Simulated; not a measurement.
**PbI2 (R-3m, No. 166, 6 atoms in the cell; start mp-569595)**

Computed with r²SCAN0 (plane waves, PAW).

Settings: plane-wave cutoff 520 eV, 6×6×6 k mesh, Fermi–Dirac smearing 0.01 eV, scalar-relativistic PAW data made under PBE.

Cell (relaxed with PBEsol):

```yaml
crystal:
  lattice:
    - [2.27075, 1.31102, 14.21801]
    - [-2.27075, 1.31102, 14.21801]
    - [0.00000, -2.62203, 14.21801]
  atoms:
    - { symbol: Pb, position: [0.58291, 0.58291, 0.58291] }
    - { symbol: Pb, position: [0.41709, 0.41709, 0.41709] }
    - { symbol: I, position: [0.12741, 0.12741, 0.12741] }
    - { symbol: I, position: [0.87259, 0.87259, 0.87259] }
    - { symbol: I, position: [0.29322, 0.29322, 0.29322] }
    - { symbol: I, position: [0.70678, 0.70678, 0.70678] }
```

For PbI2 (R-3m, No. 166, 6 atoms in the cell; start mp-569595), the band gap is 3.87 eV (on the SCF k mesh).

Note: cell and atoms aren't relaxed at this level (largest force component 0.06 eV/Å, pressure 0.9 GPa).

Spin–orbit coupling is not included; with these elements it can move the gap by several tenths of an eV or more.

Computed values are for the static lattice.

It cost about 100 core-minutes (a rough figure) of CPU time.

A start named mp-… is a Materials Project structure, which need not be a measured phase.
